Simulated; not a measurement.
Band offset of SrTiO3/SrHfO3 (001) on SrHfO3 by the potential line-up, from a (001) superlattice of 4 unit cells of SrTiO3 and 4 of SrHfO3 (both in the cubic perovskite type), in-plane lattice that of SrHfO3 strained by +1 % (4.19 Å, which stretches SrTiO3 strongly, far more than SrHfO3; the bulk edges below are for cells strained in the same way, so the offsets aren't those of unstrained SrTiO3); the cell holds Sr8O24Ti4Hf4 (SrHfO3 held in this type, which need not be the stable form; untilted and non-polar, as the cell's symmetry holds it, where a distortion can lie lower). Offsets are the edge of SrHfO3 less that of SrTiO3.

Levels used, each named beside its values: PBE (plane waves to 420 eV, PAW); HSE06 (plane waves to 420 eV, PAW). Geometries and values that name no level are of the first. Scalar-relativistic, without spin–orbit coupling; the runs are not spin-polarised; PBE gaps are too small against experiment. Its k-point mesh 6×6×1, Fermi–Dirac width 0.01 eV. HSE06 ran on meshes of its own (5×5×5); its edges and gaps are taken over the mesh and over extra points off it, mostly where PBE has its edges.

| quantity (eV) | SrTiO3 | SrHfO3 |
|---|---|---|
| valence edge over the bulk's mean potential (HSE06) | 3.937 | 3.886 |
| conduction edge over the same (HSE06) | 6.949 | 9.106 |

In the superlattice the mean electrostatic potential energy in SrHfO3 lies -0.172 eV against that in SrTiO3 (PBE).

Work out the offsets and the type of alignment.

Valence: 3.886 − (3.937) + (-0.172) = -0.22 eV. Conduction: 9.106 − (6.949) + (-0.172) = +1.99 eV. The junction is type I (straddling).
